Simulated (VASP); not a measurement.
**HgS: energy against strain**

HgS (zinc blende, F-43m, 25.515 Å³/atom and stress up to 0.01 GPa in the relaxed cell, cube axes along x, y and z) under a strain ε along a cube axis (axis z), the other axes held. PBEsol in VASP (plane waves, PAW), 480 eV, 10×10×10 Γ-centred mesh, Methfessel-Paxton smearing 0.10 eV; ions are relaxed, or left where forces stay under 0.02 eV/Å, within the symmetry of each cell.

Here s stands for strain and y for E less E0.

| strain (%) | E less E0 (meV/atom) |
|---|---|
| -1.50 | 1.43 |
| -1.00 | 0.67 |
| -0.50 | 0.19 |
| 0.00 | 0.00 |
| 0.50 | 0.10 |
| 1.00 | 0.47 |
| 1.50 | 1.12 |
| 3.00 | ? |

The 7 complete rows are fitted with a parabola, y against s. Least squares gives y = 0.003 - 0.1014·s + 0.5657·s². Residuals (row less fit): 0.002, 0.000, -0.005, -0.003, 0.006, 0.003, -0.004; standard error 0.005 (degrees of freedom: 4). The linear term is larger than the stress left in the relaxed cell allows: it comes mostly from the plane-wave basis, which changes with the cell at a fixed cutoff (Pulay stress), so most of the asymmetry between small stretches and compressions isn't anharmonicity. Twice the quadratic coefficient over the volume, 2 × 0.5657 meV × 10⁴ × 0.1602 / 25.515 Å³, is the elastic constant C11 = 71.0 ± 0.3 GPa (± standard error of the fit, which holds the terms cut off).

Q: Predict the withheld y at s = 3.00 from the fit, and compare with the calculation.

A: y = 0.003 - 0.1014 × 3.0 + 0.5657 × 3.0² = 4.790 meV/atom. The calculation gives 4.68 meV/atom, 0.110 meV/atom below the prediction (2.4 % of the calculated value). The row lies outside the fitted rows, so this is an extrapolation. The scatter of the fitted rows lies at the last printed digit.

A polynomial of degree 3 through the 12 other runs of the series gives 4.68 there, so most of the miss is curvature that the fit leaves out. This level leaves no gap over 0.05 eV at strain -1.50, -1.00, -0.50, 0.00, 0.50, 1.00, 1.50, 3.00 %. Spin-orbit coupling is left out, which can shift these values for the heavy elements here. HgS is here metacinnabar; cinnabar is the stable form. Rows are the converged runs of the series near zero and its far end, less any whose ions stayed unrelaxed beside relaxed ones; series whose fitted rows scatter by over a few per cent of the range, as at a crossing or softening among them, aren't shown in this form. Most that stay on the fit to the last digits aren't either.
